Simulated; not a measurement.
A structure of (SrTe)14/(PbTe)4 rock salt (001) superlattice on SrTe off equilibrium:

```xyz
36
Lattice="4.7518 0.0000 0.0000 0.0000 4.7518 0.0000 0.0000 0.0000 59.9360" Properties=species:S:1:pos:R:3 pbc="T T T"
Sr     0.0000     0.0000     0.0000
Te     2.3759     2.3759     0.0000
Sr     2.3759     2.3759     3.3600
Te     0.0000     0.0000     3.3600
Sr     0.0000     0.0000     6.7200
Te     2.3759     2.3759     6.7200
Sr     2.3759     2.3759    10.0800
Te     0.0000     0.0000    10.0800
Sr     0.0000     0.0000    13.4400
Te     2.3759     2.3759    13.4400
Sr     2.3759     2.3759    16.8000
Te     0.0000     0.0000    16.8000
Sr     0.0000     0.0000    20.1600
Te     2.3759     2.3759    20.1600
Sr     2.3759     2.3759    23.5200
Te     0.0000     0.0000    23.5200
Sr     0.0000     0.0000    26.8800
Te     2.3759     2.3759    26.8800
Sr     2.3759     2.3759    30.2400
Te     0.0000     0.0000    30.2400
Sr     0.0000     0.0000    33.6000
Te     2.3759     2.3759    33.6000
Sr     2.3759     2.3759    36.9600
Te     0.0000     0.0000    36.9600
Sr     0.0000     0.0000    40.3200
Te     2.3759     2.3759    40.3200
Sr     2.3759     2.3759    43.6800
Te     0.0000     0.0000    43.6800
Pb     0.0000     0.0000    46.9720
Te     2.3759     2.3759    46.9720
Pb     2.3759     2.3759    50.1960
Te     0.0000     0.0000    50.1960
Pb     0.0000     0.0000    53.4200
Te     2.3759     2.3759    53.4200
Pb     2.3759     2.3759    56.6440
Te     0.0000     0.0000    56.6440
```

Level of theory: PBE (plane waves to 420 eV, PAW). Scalar-relativistic, without spin–orbit coupling. Its k-point mesh 7×7×1, Fermi–Dirac width 0.01 eV.

Problem. What forces act on the atoms (eV/Å, in the order given), and what is the pressure?

Solution. 
| atom | Fx | Fy | Fz |
|---|---|---|---|
| Sr1 | 0.000 | 0.000 | 0.080 |
| Te2 | 0.000 | 0.000 | 0.050 |
| Sr3 | 0.000 | 0.000 | 0.026 |
| Te4 | 0.000 | 0.000 | 0.011 |
| Sr5 | 0.000 | 0.000 | -0.001 |
| Te6 | 0.000 | 0.000 | -0.002 |
| Sr7 | 0.000 | 0.000 | 0.000 |
| Te8 | 0.000 | 0.000 | 0.000 |
| Sr9 | 0.000 | 0.000 | 0.000 |
| Te10 | 0.000 | 0.000 | 0.000 |
| Sr11 | 0.000 | 0.000 | 0.000 |
| Te12 | 0.000 | 0.000 | 0.000 |
| Sr13 | 0.000 | 0.000 | 0.000 |
| Te14 | 0.000 | 0.000 | 0.000 |
| Sr15 | 0.000 | 0.000 | 0.000 |
| Te16 | 0.000 | 0.000 | 0.000 |
| Sr17 | 0.000 | 0.000 | 0.000 |
| Te18 | 0.000 | 0.000 | 0.000 |
| Sr19 | 0.000 | 0.000 | 0.000 |
| Te20 | 0.000 | 0.000 | 0.000 |
| Sr21 | 0.000 | 0.000 | 0.000 |
| Te22 | 0.000 | 0.000 | 0.000 |
| Sr23 | 0.000 | 0.000 | 0.001 |
| Te24 | 0.000 | 0.000 | 0.002 |
| Sr25 | 0.000 | 0.000 | -0.026 |
| Te26 | 0.000 | 0.000 | -0.011 |
| Sr27 | 0.000 | 0.000 | -0.080 |
| Te28 | 0.000 | 0.000 | -0.050 |
| Pb29 | 0.000 | 0.000 | -0.067 |
| Te30 | 0.000 | 0.000 | -0.015 |
| Pb31 | 0.000 | 0.000 | -0.015 |
| Te32 | 0.000 | 0.000 | -0.044 |
| Pb33 | 0.000 | 0.000 | 0.015 |
| Te34 | 0.000 | 0.000 | 0.044 |
| Pb35 | 0.000 | 0.000 | 0.067 |
| Te36 | 0.000 | 0.000 | 0.015 |

Pressure: -0.16 GPa.
